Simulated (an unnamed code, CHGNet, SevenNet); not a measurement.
## Bi2S3 (model structure, started from the A-La2O3 type, P-3m1, No. 164, 5 atoms in the cell): properties by level of theory

```csv
level (code),lattice parameter a (Å),lattice parameter c (Å)
CHGNet 0.3.0,4.541,7.009
SevenNet-0,4.083,9.787
SevenNet-l3i5,4.061,11.021
LDA (unnamed code),3.969,9.239
PBE (unnamed code),4.057,10.390
```

Caveats: the cell has another shape than the first-principles one, perhaps another minimum in the same group (CHGNet 0.3.0); the cell moved over 20 % in volume from its start (SevenNet-l3i5). The unnamed code's density-functional and Hartree–Fock values are scalar-relativistic unless marked +SOC, with PAW data made under PBE.

In all rows but CHGNet's, the structure has opened into S–Bi–S–Bi–S layers, so c hangs on the weak binding between layers, for which LDA and PBE have no dispersion term here.

Static lattice: no zero-point or thermal effects.

A model structure was made by putting elements into a prototype or built by hand; it is no filed structure, need not be a known phase, and can be a saddle point held by its symmetry.

The unnamed code is a first-principles code.
